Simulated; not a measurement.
Response to strain in TiC

The reference is TiC in the rock salt structure (space group Fm-3m, No. 225; relaxed with 0.1 eV smearing).

```
TiC
1.0
    0.00000     2.14668     2.14668
    2.14668     0.00000     2.14668
    2.14668     2.14668     0.00000
Ti C
1 1
Cartesian
  0.00000   0.00000   0.00000
  2.14668   2.14668   2.14668
```

Cartesian axes are those of the cell as printed.

Strains are applied to the cell and any free atomic positions relax; under biaxial strain the out-of-plane vector relaxes too.

The values are results of DFT with PBEsol, PAW potentials and a 420 eV plane-wave cutoff, without spin-orbit coupling, not measurements.

Candidates:
(a) biaxial strain −3.00 %, plane normal [001], relaxed out of plane
(b) biaxial strain +2.00 %, plane normal [001], relaxed out of plane
(c) biaxial strain −1.00 %, plane normal [001], relaxed out of plane
(d) biaxial strain −2.50 %, plane normal [001], relaxed out of plane

Notes on the quantities. energy relative to the base: free energy F.

### Question
Order them by energy relative to the base, highest first.

### Answer
(a) biaxial strain −3.00 %, plane normal [001], relaxed out of plane (+38 meV/atom), (d) biaxial strain −2.50 %, plane normal [001], relaxed out of plane (+26 meV/atom), (b) biaxial strain +2.00 %, plane normal [001], relaxed out of plane (+14 meV/atom), (c) biaxial strain −1.00 %, plane normal [001], relaxed out of plane (+4.0 meV/atom)

Stability against distortions was not tested. The final runs are not spin-polarised.
